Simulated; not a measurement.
System: K vacancy in KF (Fm-3m) (charge state -1). All values below come from PBE, PAW (plane waves to 420 eV).

Cell of 64 host sites held at the relaxed PBE lattice; the Γ point alone; Fermi-Dirac width 0.01 eV, spin-restricted; finite-size errors left in. Energies are static. The charge state is imposed; whether it is stable for some Fermi level was not computed. Forms of the defect that were not tried may lie lower.

Barriers: single points on a 2×2×2 k-point mesh shifted by half a step at the bands' geometries.

The only route run: a nearby K atom hops onto the vacant site; the atom moves 3.63 Å along (0.00, -0.47, -0.47) of the unit cell; the moving atom starts with neighbours 2 F at 2.65, 2 F at 2.72, 2 F at 2.78 Å and ends with 2 F at 2.65, 2 F at 2.72, 2 F at 2.78 Å. Its barrier is 0.70 eV. The saddle point's order was not checked, and it lies on a symmetry element of the cell, where a band can be held. The defect has 12 equivalent sites to jump to, 3.83 Å away. Attempt frequency: take 10 THz as a typical guess.

Estimate the defect's diffusion coefficient at 600 K, how far it wanders in 10 years, and how much an error of 0.1 eV in the barrier would matter.

kT = 0.0517 eV, so each jump happens at Γ = ν exp(−E/kT) = 1.0e13 × exp(−13.54) ≈ 1.3e+07 s⁻¹. For uncorrelated jumps in a cubic host D = z λ² Γ / 6 = 12 × (3.83e-8 cm)² × 1.3e+07 / 6 ≈ 3.8e-08 cm²/s. The root-mean-square distance is √(6Dt) ≈ 8 cm. An error of 0.1 eV changes D by a factor exp(0.1/kT) ≈ 6.9, and the distance by its square root. This is the isolated defect's own diffusivity; trapping, its concentration and zero-point motion are left out.
